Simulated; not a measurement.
## As: pressure 0.7 GPa

Consider As in the A7 type structure (space group R-3m, No. 166; a = 3.746 Å, c = 9.754 Å (hexagonal axes); layered).

Modification: a hydrostatic pressure of 0.7 GPa.

Level of theory: PBEsol-D3(BJ) (PAW; 420 eV plane waves; no SOC), earlier PAW set. k-mesh 15×15×15 (Γ-centred); smearing 0.05 eV (Fermi–Dirac).

```json
[
 {"quantity": "lattice parameter a", "base": "3.746 Å", "changed": "3.738 Å", "shift": "-0.008 Å"},
 {"quantity": "c/a ratio", "base": "2.604", "changed": "2.593", "shift": "-0.011"},
 {"quantity": "band gap", "base": "zero", "changed": "zero", "shift": "–"}
]
```

Final structure:

```
As
1.0
    1.86893     1.07903     3.23055
   -1.86893     1.07903     3.23055
    0.00000    -2.15806     3.23055
As
2
Direct
  0.23325   0.23325   0.23325
  0.76675   0.76675   0.76675
```

Load acts through the strain it causes; cell and atoms are relaxed under it. Stability against distortions was not tested.
